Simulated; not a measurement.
Given:

Host crystal: wurtzite ZnO, with a band gap (PBE, scalar-relativistic without spin-orbit coupling).

End structure of Cl on the 1x1 (10-10) surface of wurtzite ZnO (cut with top plane O + Zn), one in a 2x1 cell, started at the site 'top Zn':

```yaml
crystal:
  lattice:
    - [6.55898, 0.00000, 0.00000]
    - [0.00000, 5.29379, 0.00000]
    - [0.00000, 0.00000, 28.50000]
  atoms:
    - { symbol: O, position: [0.25000, 0.37743, 0.33452] }
    - { symbol: O, position: [0.75000, 0.37743, 0.33452] }
    - { symbol: Zn, position: [0.25000, 0.03125, 0.34633] }
    - { symbol: Zn, position: [0.75000, 0.03125, 0.34633] }
    - { symbol: O, position: [0.00000, 0.87215, 0.36753] }
    - { symbol: O, position: [0.50000, 0.87215, 0.36753] }
    - { symbol: Zn, position: [0.00000, 0.49479, 0.36289] }
    - { symbol: Zn, position: [0.50000, 0.49479, 0.36289] }
    - { symbol: O, position: [0.00000, 0.37176, 0.43285] }
    - { symbol: O, position: [0.50000, 0.37176, 0.43285] }
    - { symbol: Zn, position: [0.00000, 0.99599, 0.43628] }
    - { symbol: Zn, position: [0.50000, 0.99599, 0.43628] }
    - { symbol: O, position: [0.25000, 0.87014, 0.46746] }
    - { symbol: O, position: [0.75000, 0.87014, 0.46746] }
    - { symbol: Zn, position: [0.25000, 0.49048, 0.46515] }
    - { symbol: Zn, position: [0.75000, 0.49048, 0.46515] }
    - { symbol: O, position: [0.25000, 0.36975, 0.53192] }
    - { symbol: O, position: [0.75000, 0.37177, 0.53249] }
    - { symbol: Zn, position: [0.25000, 0.99110, 0.53463] }
    - { symbol: Zn, position: [0.75000, 0.99260, 0.53482] }
    - { symbol: O, position: [0.00031, 0.86988, 0.56622] }
    - { symbol: O, position: [0.49969, 0.86988, 0.56622] }
    - { symbol: Zn, position: [0.00280, 0.49228, 0.56524] }
    - { symbol: Zn, position: [0.49720, 0.49228, 0.56524] }
    - { symbol: O, position: [0.00282, 0.36302, 0.63171] }
    - { symbol: O, position: [0.49718, 0.36302, 0.63171] }
    - { symbol: Zn, position: [0.99871, 0.98689, 0.63582] }
    - { symbol: Zn, position: [0.50129, 0.98689, 0.63582] }
    - { symbol: O, position: [0.25000, 0.84030, 0.65966] }
    - { symbol: O, position: [0.75000, 0.86136, 0.66304] }
    - { symbol: Zn, position: [0.25000, 0.48293, 0.66999] }
    - { symbol: Zn, position: [0.75000, 0.51179, 0.65373] }
    - { symbol: Cl, position: [0.25000, 0.23561, 0.73223] }
```

Set-up: 33 atoms, 9.6 Å thick at the start under the adsorbate (thin: gaps and levels are the slab's own); mesh 3x4x1; 0.01 eV smearing; dipole correction on; single point; on the structure that PBE left under its start's symmetry; spin-polarised, ending with about 1.0 μB a cell, a value that depends on the mesh; orders that need a larger cell were not tried, no spin-orbit, no U, no dispersion correction. The slab shows no gap over 0.04 eV on its mesh. The program's check for a lower electronic state was not made. It is one chosen start, not shown to be the lowest state of the adsorbate.

A negative adsorption energy means that the adsorbate is more stable on the surface than in its reference.

Task: Estimate the change of the step from the bottom to the top vacuum level, against the clean slab that the program with r2SCAN, at the PBE geometry and the start's symmetry returns for this input.

Result: 1.45 eV

Task: Predict the adsorption energy against ½ Cl2(g) at the same level from r2SCAN, at the PBE geometry and the start's symmetry.

Result: -0.39 eV
